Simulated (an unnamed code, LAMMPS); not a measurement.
Crystalline Si, 1000 atoms, one frame of classical dynamics at 1000 K, cell scaled from the potential's lattice parameter to the PBE one and held. Cell 27.35 × 27.35 × 27.35 Å, Si1000, 1000 atoms. Prepared with modified Tersoff potential of Kumagai et al. (Si.tersoff.mod) (LAMMPS): 30 ps at 1000 K at fixed volume, last frame. The 60 atoms nearest one atom, with forces from PBE, support functions at accuracy medium on the grid of 420 eV run with the unnamed code on the whole cell:

| x (Å) | y | z | Fx (eV/Å) | Fy | Fz |
|---|---|---|---|---|---|
| 0.000 | 0.000 | 0.000 | -0.20 | -1.03 | -0.21 |
| 1.089 | 1.240 | 1.520 | 1.69 | 1.42 | 1.04 |
| -1.262 | 1.379 | -1.343 | -0.51 | -0.33 | -0.01 |
| -1.295 | -1.256 | 1.512 | -1.19 | -0.43 | -0.48 |
| 1.354 | -1.540 | -1.307 | 0.14 | 2.01 | 0.93 |
| -0.232 | -2.686 | -2.365 | -0.29 | -0.48 | -2.40 |
| -2.767 | -0.135 | -2.423 | -1.34 | 1.11 | 0.21 |
| 2.727 | -0.081 | -2.550 | -0.42 | 0.50 | -0.10 |
| -2.668 | 2.708 | -0.013 | -1.44 | -0.55 | 0.41 |
| 2.697 | 2.688 | 0.188 | -0.85 | -0.44 | 1.05 |
| -2.858 | -2.544 | 0.175 | 0.10 | -1.19 | 0.87 |
| 2.738 | -2.688 | 0.103 | -1.07 | -0.49 | 0.85 |
| 0.064 | 2.745 | -2.695 | 0.32 | 0.09 | 0.60 |
| 0.064 | -2.933 | 2.536 | -2.45 | 0.79 | 1.52 |
| -0.293 | 2.585 | 2.996 | -1.12 | -0.44 | -0.95 |
| 2.430 | 0.053 | 3.193 | 0.16 | -0.33 | -1.25 |
| -3.184 | -0.127 | 2.599 | 1.21 | 0.33 | 0.91 |
| 1.333 | 1.267 | -4.019 | -0.72 | -0.82 | -0.04 |
| 4.103 | 1.282 | -1.043 | -0.75 | -0.98 | 0.39 |
| 3.771 | -1.461 | 1.822 | 1.16 | 0.63 | 0.03 |
| 1.398 | 4.072 | -1.163 | -0.80 | 0.71 | -0.72 |
| -1.676 | -3.976 | -1.235 | -0.54 | -1.57 | 0.68 |
| 1.187 | -4.221 | 1.147 | 1.46 | -1.33 | 0.12 |
| 0.956 | -1.561 | 4.147 | 1.03 | 0.69 | 0.43 |
| -1.751 | -1.508 | -3.912 | 1.04 | -0.29 | 0.49 |
| -1.560 | 4.099 | 1.466 | -0.05 | 0.32 | 1.42 |
| -4.342 | -1.345 | -1.048 | 0.21 | 0.27 | -1.44 |
| -1.930 | 1.096 | 4.254 | 0.34 | 1.29 | -1.22 |
| -4.418 | 1.442 | 1.396 | 1.43 | 0.45 | -0.50 |
| -0.460 | -0.117 | -5.239 | 1.83 | 0.68 | -0.54 |
| 5.423 | -0.056 | 0.504 | -1.14 | 0.08 | -0.17 |
| -0.430 | -0.163 | 5.448 | 0.71 | 0.54 | 0.55 |
| -0.277 | 5.471 | 0.052 | 2.14 | -0.41 | 0.96 |
| -0.463 | -5.651 | 0.085 | 0.61 | 0.59 | 0.11 |
| 0.973 | -4.141 | -3.818 | 0.80 | 0.35 | 0.14 |
| -5.721 | 0.038 | 0.149 | -0.54 | -0.09 | -0.12 |
| 3.864 | -4.040 | -1.322 | -0.75 | -1.83 | 1.25 |
| 3.991 | -1.477 | -3.932 | -1.01 | -0.08 | -0.62 |
| -1.425 | 4.093 | -3.876 | -0.13 | -0.40 | -0.83 |
| -4.163 | 1.235 | -3.875 | -0.11 | -1.32 | 0.22 |
| 3.802 | 4.017 | 1.815 | 0.18 | -0.28 | -0.25 |
| -4.064 | 3.942 | -1.471 | -0.30 | 1.25 | 0.59 |
| -1.661 | -4.063 | 4.003 | 1.15 | -0.81 | -0.63 |
| 0.868 | 4.005 | 4.416 | 1.17 | -0.07 | -0.33 |
| -4.310 | -4.159 | 1.304 | 0.68 | 0.40 | -0.55 |
| 4.047 | 1.373 | 4.439 | -0.52 | -1.01 | -0.71 |
| -4.456 | -1.417 | 4.088 | 0.97 | -0.26 | 0.97 |
| 5.235 | -2.646 | -2.312 | 1.37 | 0.45 | -1.64 |
| 5.339 | 2.637 | -2.361 | 0.42 | 0.13 | -1.30 |
| -2.928 | 2.616 | -5.162 | 1.56 | 0.39 | -0.38 |
| 2.334 | -5.549 | -2.415 | 0.58 | 0.37 | -1.08 |
| 2.396 | -2.851 | -5.329 | 0.34 | 0.27 | 0.75 |
| 2.709 | 2.527 | -5.436 | 0.04 | 0.50 | 0.76 |
| 2.340 | 5.305 | 3.146 | 0.76 | 0.80 | -0.08 |
| 2.770 | 5.451 | -2.692 | -0.01 | -1.52 | 1.92 |
| 5.370 | 2.635 | 2.991 | -1.06 | 0.98 | 0.27 |
| 2.359 | -2.681 | 5.681 | 0.51 | -0.81 | -0.90 |
| 2.576 | 2.776 | 5.548 | 0.41 | 0.84 | 0.60 |
| -3.043 | -2.840 | -5.277 | 0.02 | -1.45 | 0.48 |
| -2.769 | -2.730 | 5.505 | -2.10 | -0.06 | -0.43 |
